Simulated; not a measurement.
**SnSe (Cmcm, No. 63, 4 atoms in the cell; start mp-2168; a measured phase of this formula has another space group)**

All values below come from PBEsol (plane waves, PAW).

Numerical settings: plane-wave cutoff 500 eV, 10×10×10 k mesh, gaussian smearing 0.02 eV, scalar-relativistic PAW data made under PBE.

Cell (relaxed at this level):

```cif
data_Se2Sn2
_chemical_formula_sum 'Sn2 Se2'
_space_group_name_H-M_alt 'P 1'
_space_group_IT_number 1
_cell_length_a 6.13785
_cell_length_b 6.13785
_cell_length_c 4.20316
_cell_angle_alpha 90.000
_cell_angle_beta 90.000
_cell_angle_gamma 139.853
loop_
_space_group_symop_operation_xyz
  'x, y, z'
loop_
_atom_site_label
_atom_site_type_symbol
_atom_site_fract_x
_atom_site_fract_y
_atom_site_fract_z
_atom_site_occupancy
Sn1 Sn 0.12302 0.87698 0.25000 1
Sn2 Sn 0.87698 0.12302 0.75000 1
Se1 Se 0.35890 0.64110 0.25000 1
Se2 Se 0.64110 0.35890 0.75000 1
```

```
Quantity                        Value
--------  ---------------------------
band gap  0.18 eV (on the SCF k mesh)
```

Note: the relaxation could not lower the start's symmetry, so the cell can be a saddle point above a distorted one.

Spin–orbit coupling is not included.

Static lattice: no zero-point or thermal effects.

Cost on a shared machine: very roughly 3 core-minutes.

A start named mp-… is a Materials Project structure, which need not be a measured phase.
